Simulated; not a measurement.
AlAs (F-43m), PBEsol with spin-orbit coupling, rigid bands run with an electronic-structure code: N_v = 2.45e19 cm⁻³ at 300 K and a hole conductivity mass of 0.591 mₑ.

Q: For 1e16 holes per cm³ at 300 K, place the Fermi level, estimate the Seebeck coefficient of a parabolic band with constant τ, and give mobility and conductivity for τ = 50 fs.

A: The level lies k_BT ln(N_v/p) = 0.202 eV above the valence-band maximum. S ≈ +(k_B/e)[ln(N_v/p) + 5/2] = 888 μV/K, against 893 μV/K from the full bands (mean over directions). μ = eτ/m = 149 cm²/(V·s) and σ = peμ = 0.238 S/cm. τ is assumed, not computed.

Band transport and this doping are assumed; polarons and phonon drag are left out.
